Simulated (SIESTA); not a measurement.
SIESTA run on Cu2Te (P6/mmm, 6 atoms in the cell): relaxation of cell and atoms.

Computed with SIESTA with GGA PBEsol, numerical atomic orbitals DZP, PseudoDojo PBEsol standard norm-conserving potentials (rewritten from UPF to PSML).

```yaml
crystal:
  lattice:
    - [4.37244, 0.00000, 0.00000]
    - [-2.18622, 3.78665, 0.00000]
    - [0.00000, 0.00000, 8.65900]
  atoms:
    - { symbol: Cu, position: [0.66667, 0.33333, 0.15195] }
    - { symbol: Cu, position: [0.33333, 0.66667, 0.84805] }
    - { symbol: Cu, position: [0.33333, 0.66667, 0.15195] }
    - { symbol: Cu, position: [0.66667, 0.33333, 0.84805] }
    - { symbol: Te, position: [0.00000, 0.00000, 0.26619] }
    - { symbol: Te, position: [0.00000, 0.00000, 0.73381] }
```

Reference input (self-consistent single point, DFT, GGA PBEsol, numerical atomic orbitals DZP, PseudoDojo PBEsol standard norm-conserving potentials (rewritten from UPF to PSML)): XC.functional = GGA; XC.authors = PBEsol; potentials = PseudoDojo PBEsol standard; PAO.BasisSize = DZP; PAO.EnergyShift = 0.005 Ry; MeshCutoff = 400 Ry; kgrid.MonkhorstPack = 7 7 3; OccupationFunction = MP; OccupationMPOrder = 0; ElectronicTemperature = 0.136 eV; MaxSCFIterations = 150; SCF.Mixer.Method = Pulay. This run's input differs from it in these lines:

```diff
@@ -46,2 +46,7 @@
 Diag.ParallelOverK           true
+MD.TypeOfRun                 FIRE
+MD.Steps                     40
+MD.MaxForceTol               0.02 eV/Ang
+MD.VariableCell              true
+MD.MaxStressTol              0.05 GPa
 WriteForces                  true
```

Log, with long lists cut:

```
        iscf     Eharris(eV)        E_KS(eV)     FreeEng(eV)     dDmax    Ef(eV) dHmax(eV)
   scf:    1   -25816.784727   -26150.964706   -26151.107826  1.095424  0.632990 49.336912
   scf:    2   -26246.906735   -26295.048774   -26295.079086  1.432444 -3.645750 10.328738
   scf:    3   -26313.684769   -26307.829569   -26307.843610  0.200727 -3.220893  2.088385
   scf:    4   -26308.490269   -26308.341733   -26308.354959  0.043359 -3.105283  0.747887
   scf:    5   -26308.285558   -26308.329504   -26308.343341  0.039507 -3.155495  0.533771
   [... 3 lines left out ...]
   scf:    9   -26308.353304   -26308.353376   -26308.367172  0.000726 -3.190097  0.021956
   scf:   10   -26308.353448   -26308.353427   -26308.367197  0.000683 -3.192213  0.005418
   scf:   11   -26308.353413   -26308.353421   -26308.367198  0.000131 -3.191885  0.000083
   scf:   12   -26308.353422   -26308.353422   -26308.367198  0.000016 -3.191930  0.000449
SCF Convergence by DM+H criterion
max |DM_out - DM_in|         :     0.0000156320
max |H_out - H_in|      (eV) :     0.0004492177
SCF cycle converged after 12 iterations

Using DM_out to compute the final energy and forces

siesta: E_KS(eV) =           -26308.3534

siesta: E_KS - E_eggbox =    -26308.3534

siesta: Atomic forces (eV/Ang):
     1   -0.000018    0.000011   -0.170392
   [... lines left out ...]
siesta: Pressure (static):        -56.02582167  kBar
siesta: Pressure (total):        -56.02582167  kBar
No target stress found, assuming hydrostatic MD.TargetPressure.
Target stress (kBar)
outcell: Cell volume (Ang**3)        :    123.7443
        iscf     Eharris(eV)        E_KS(eV)     FreeEng(eV)     dDmax    Ef(eV) dHmax(eV)
siesta: Pressure (static):          0.72065396  kBar
siesta: Pressure (total):          0.72065396  kBar
outcell: Cell volume (Ang**3)        :    123.7443
siesta: FreeEng =    -26308.710054
   [... lines left out ...]
Atom  Qatom  Qorb
               5s      5s      5py     5pz     5px     5py     5pz     5px
               4dxy    4dyz    4dz2    4dxz    4dx2-y2 5dxy    5dyz    5dz2
               5dxz    5dx2-y2
   5 16.121   1.584   0.130   1.148   1.279   1.147   0.127   0.051   0.127
              2.000   2.002   2.002   2.002   2.000   0.125   0.097   0.077

              0.096   0.125
   6 16.121   1.584   0.130   1.148   1.279   1.147   0.127   0.051   0.127
              2.000   2.002   2.002   2.002   2.000   0.125   0.097   0.077

              0.096   0.125

mulliken: Qtot =      108.000

Mulliken Atomic Populations:
Atom #   charge [q] valence [e]  Species
     1     0.060473   18.939527  Cu
     2     0.060469   18.939531  Cu
     3     0.060473   18.939527  Cu
     4     0.060468   18.939532  Cu
     5    -0.120938   16.120938  Te
     6    -0.120945   16.120945  Te
 Total     0.000000
```

The relaxation ended unconverged. 

The starting cell comes from a database of computed structures (which also holds hypothetical and non-ambient phases and stackings), without a prior relaxation at this level. Its lattice was rescaled by a random factor within 2.5 % of one. Values carry the incompleteness of an atom-centred basis.

Cost on one core of a shared machine: roughly 10 min.
